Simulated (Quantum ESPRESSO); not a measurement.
# Parameter sweep on K (Im-3m, 1 atom in the cell)

```
K
1.0
   -2.67058     2.67058     2.67058
    2.67058    -2.67058     2.67058
    2.67058     2.67058    -2.67058
K
1
Direct
  0.00000   0.00000   0.00000
```

Base run A: PBE, PSlibrary PAW (PBE) pseudopotentials (Quantum ESPRESSO), self-consistent single point.

Its settings: ecutwfc = 50 Ry; ecutrho = 350 Ry; occupations = smearing; smearing = gaussian; degauss = 0.0073499 Ry; potentials = {K: K.pbe-spn-kjpaw_psl.1.0.0.UPF}; K_POINTS = automatic 9 9 9 0 0 0; conv_thr = 1e-09 Ry; mixing_beta = 0.7.

The starting cell comes from a database of computed structures (which also holds hypothetical and non-ambient phases and stackings), without a prior relaxation at this level. Its lattice was rescaled by a random factor within 2.5 % of one.

```json
[
 {"run": "A", "change": "base", "pressure (GPa)": "-0.19"},
 {"run": "B", "change": "ecutrho: 350 Ry → 400 Ry", "pressure (GPa)": "-0.19"},
 {"run": "C", "change": "ecutwfc: 50 Ry → 60 Ry; ecutrho: 350 Ry → 480 Ry", "pressure (GPa)": "-0.13"},
 {"run": "D", "change": "ecutwfc: 50 Ry → 75 Ry; ecutrho: 350 Ry → default; pseudopotentials: {K: K.pbe-spn-kjpaw_psl.1.0.0.UPF} → {K: K.upf}", "pressure (GPa)": "-0.12"},
 {"run": "E", "change": "ecutwfc: 50 Ry → 40 Ry; ecutrho: 350 Ry → 200 Ry; pseudopotentials: {K: K.pbe-spn-kjpaw_psl.1.0.0.UPF} → {K: k_pbe_v1.4.uspp.F.UPF}", "pressure (GPa)": "-0.64"},
 {"run": "F", "change": "pseudopotentials: {K: K.pbe-spn-kjpaw_psl.1.0.0.UPF} → {K: K.pbe-spn-rrkjus_psl.1.0.0.UPF}", "pressure (GPa)": "-0.19"}
]
```

Run F against A: The pressure stays at -0.19 GPa.

Run E against A: The pressure goes from -0.19 to -0.64 GPa. Both cutoffs fall along with the change of potential, and stresses at low cutoffs carry a basis-set error, so the shift can't be put down to the potential itself.

Run C against A: The pressure goes from -0.19 to -0.13 GPa with the same potential, so at the base cutoffs it isn't converged to the last digits shown.
